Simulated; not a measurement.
## What isotropic strain +2.25 % does to Cu3SbS4

Base system: Cu3SbS4 (space group I-42m, No. 121; a = 5.340 Å, c = 10.635 Å).

Perturbation: the cell is scaled by 1.0225 in all directions; the atoms relax in the strained cell.

Method: PBEsol/PAW, no spin-orbit coupling. Γ-centred 12×12×12 mesh, Fermi–Dirac width 0.05 eV.

- Volume per atom: 20.26 Å³ (base 18.95 Å³)
- Space group: I-42m (No. 121) (base I-42m (No. 121))
- Energy relative to the base (free energy F): +20 meV/atom
- Pressure (mean of the normal stresses, compression positive): -4.6 GPa (base 0.0 GPa)
- Band gap: zero (base zero)

With Sb present, leaving out spin-orbit coupling can change the band edges. Stability against distortions was not tested. The final runs are not spin-polarised.
